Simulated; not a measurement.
Abridged output:

```
Relaxation: its limit of steps is 50 (relax.max_steps)
Pseudopotential: Rh, paw, valence charge 17
Crystal: 1 atoms, lattice volume = 13.538 Å³
Basis set: ecut = 420 eV, 267 PW (Γ), exchange–correlation on 36×36×40 points (8 copies of the dense FFT grid, shifted against one another)
Bands: 13, of which v1, the nominal top of the filled ones, is band 9 counted from 1 (8 counted from 0)
Symmetry: 16 space group operations
k-points: 1800 of 24389
Functional: x = pbe(κ = 0.804, μ = 0.2195149727645171), c = pbe(β = 0.06672455060314922)
SCF iter   1: F=—  HF=-6403.391318 eV  |F-HF|=—  |Δ(HF+E_count)|=         —  Δρ=1.10e-1  dr2=1.52e0  ethr=3.10e-3  ⟨swp⟩=5.0  Hψ=125720  notcnv=0
SCF iter   2: F=—  HF=-6402.971874 eV  |F-HF|=—  |Δ(HF+E_count)|=   4.19e-1  Δρ=4.21e-2  dr2=1.29e-1  ethr=3.10e-3  ⟨swp⟩=2.3  Hψ=58998  notcnv=0
SCF 1 converged in 6 iterations: F = -6402.931249 eV  dr2 = 6.99e-9
relax step   1: F+E_penalty+E_count = -6402.93124928 eV  Δ(F+E_penalty+E_count) = +0.000e0 eV  max|allowed force component| = 0.000e0 eV/Å  Δτ_max = 0.0000 Å  P = +11.090 GPa  Ω = 13.538 Å³  fix = [a, b, gamma]  reactions: a +14.414, b +14.414 GPa  (6 SCF iters, dr2 threshold 1.00e-7 eV, accepted)
[... steps on the carried basis left out ...]
relax step   4: F+E_penalty+E_count = -6402.93302168 eV  Δ(F+E_penalty+E_count) = -2.449e-6 eV  max|allowed force component| = 0.000e0 eV/Å  Δτ_max = 0.0000 Å  P = +8.195 GPa  Ω = 13.675 Å³  energy of the carried Pulay correction = -1.076e-4 eV  fix = [a, b, gamma]  reactions: a +12.292, b +12.292 GPa  (3 SCF iters, dr2 threshold 1.37e-8 eV, accepted)
Crystal: 1 atoms, lattice volume = 13.675 Å³
SCF iter   1: F=—  HF=-6402.932361 eV  |F-HF|=—  |Δ(HF+E_count)|=         —  Δρ=1.67e-3  dr2=7.86e-6  ethr=6.87e-8  ⟨swp⟩=2.9  Hψ=186853  notcnv=0
SCF iter   2: F=—  HF=-6402.932935 eV  |F-HF|=—  |Δ(HF+E_count)|=   5.75e-4  Δρ=8.34e-4  dr2=1.98e-6  ethr=4.62e-8  ⟨swp⟩=1.0  Hψ=23400  notcnv=0
SCF 5 converged in 7 iterations: F = -6402.933124 eV  dr2 = 1.76e-13
SCF converged after 7 iterations
Free energy (F): -6402.933124 eV
Internal energy: -6402.888387 eV  (E = F + TS)
E sigma→0 (E₀):  -6402.910756 eV
Entropy (-TS):   -0.044737 eV (-44.737 meV/atom)
Fermi energy:    22.562527 eV
--- Forces (eV/Å), atoms counted from 1 ---
  atom   1  Rh     0.00000000     0.00000000     0.00000000
--- Stress (GPa, compression-positive) ---
       12.286025       0.000000      -0.000000
       -0.000000      12.286025       0.000000
       -0.000000       0.000000      -0.002284
  P = ⅓ Tr σ = 8.1899 GPa (81.899 kbar)
--- Relaxed structure (4 steps of the walk, 4 accepted, 1 SCFs on fresh bases) ---
  cell:  # Å, volume = 13.6748 Å³
    - [2.6414623189, 2.1928825334861593e-22, -3.403551087662809e-11]
    - [2.192882580567106e-22, 2.6414623189, 3.403551124201869e-11]
    - [1.3207311594752535, -1.3207311594752535, 1.9598961714066354]
  atoms:
    - { symbol: Rh, position: [0.0, 0.0, 0.0] }
```

Task: What was computed, and what are the main results?

Result: Rh, 1 atom in the cell, with PBE, PAW, 420 eV (without spin-orbit coupling), earlier PAW set. The last SCF converged to F = -6402.933124 eV, or -6402.9331 eV per atom, at a pressure of 8.19 GPa. The total energy compares only with runs of the same code, potentials and settings.

The cells carry an imposed strain or load. Stability against distortions was not tested. All final runs are without spin polarisation. The cell was made from Rh in the fcc (Cu type) structure (space group Fm-3m, No. 225) by this change: biaxial strain −2.52 %, plane normal [001], relaxed out of plane.

Keys are those of the program.
